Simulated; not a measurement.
The starting structures come from a database of crystals and need not be the phases stable at ambient conditions.

# Evanescent states of TePb2Se (R-3m, not sure to be the ambient phase, 4 atoms a cell, 31.2 Å³ an atom) along the normal of (110)

All values below come from r2SCAN (plane waves, PAW).

The gap is the functional's own. No spin-orbit coupling. Mid-gap values are interpolated on the energy grid.

Energies count from the valence-band top; κ is the least over a 4×4 mesh across the current.

```tsv
E (eV)	κ (1/Å)	where
0.03	0.026	Γ
0.09	0.044	Γ
0.15	0.055	Γ
0.21	[?]	Γ
0.27	[?]	Γ
0.33	[?]	Γ
0.39	[?]	Γ
0.45	[?]	Γ
0.51	[?]	Γ
0.57	[?]	Γ
0.63	[?]	Γ
0.69	0.058	Γ
0.75	0.042	Γ
0.81	0.006	Γ
```

Q: Complete the blanks.

A: 
- 0.21, κ (1/Å): 0.063
- 0.27, κ (1/Å): 0.070
- 0.33, κ (1/Å): 0.075
- 0.39, κ (1/Å): 0.079
- 0.45, κ (1/Å): 0.082
- 0.51, κ (1/Å): 0.084
- 0.57, κ (1/Å): 0.078
- 0.63, κ (1/Å): 0.069
